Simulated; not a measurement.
Start of a relaxation of tetragonal indium (0 0 1) on zinc-blende BP (0 0 1) (film strained to the substrate, faces as cut), prepared with a machine-learned potential:

```
CELL_PARAMETERS angstrom
      3.21621     0.00000     0.02927
      0.00000     3.21621     0.01130
     -0.86002     1.42201    23.28980
ATOMIC_POSITIONS crystal
  B  0.08323 0.95396 0.14521
  B  0.56669 0.49680 0.04894
  B  0.11929 0.86195 0.33718
  B  0.59866 0.40878 0.24041
  B  0.15687 0.77441 0.52655
  B  0.63885 0.31834 0.43300
  P  0.07491 0.47703 0.09362
  P  0.10857 0.38476 0.28879
  P  0.59229 0.93147 0.19174
  P  0.14894 0.29431 0.48452
  P  0.62925 0.84016 0.38611
  In 0.74698 0.19047 0.74170
  In 0.22968 0.74491 0.62239
  In 0.64721 0.03133 0.97566
  In 0.28083 0.63852 0.85093
```

The numbers are results of PBE (plane waves to 420 eV, PAW), not measurements. Scalar-relativistic, without spin–orbit coupling; the runs are not spin-polarised. Its k-point mesh 10×10×1, Fermi–Dirac width 0.05 eV.

Held fixed: cell quantities a, b, gamma; free forces relaxed under 0.04 eV/Å.

### Question
What does it relax into, and how much energy is released?

### Answer
The energy falls by 0.651 eV, and the end has space group P1.

```
CELL_PARAMETERS angstrom
      3.21078    -0.00074     0.18906
     -0.00025     3.21617     0.01864
      0.30077     1.47617    23.00802
ATOMIC_POSITIONS crystal
  B  0.15489 0.95900 0.14278
  B  0.70317 0.50593 0.04631
  B  0.05516 0.86001 0.34063
  B  0.60516 0.40960 0.24161
  B  0.95827 0.76189 0.53609
  B  0.50551 0.31036 0.43952
  P  0.17988 0.48464 0.09199
  P  0.08014 0.38480 0.29112
  P  0.63004 0.93441 0.19199
  P  0.97926 0.28484 0.49032
  P  0.52992 0.83504 0.39026
  In 0.78538 0.16623 0.72682
  In 0.41056 0.72284 0.61535
  In 0.73665 0.05040 0.96709
  In 0.30826 0.67718 0.85491
```
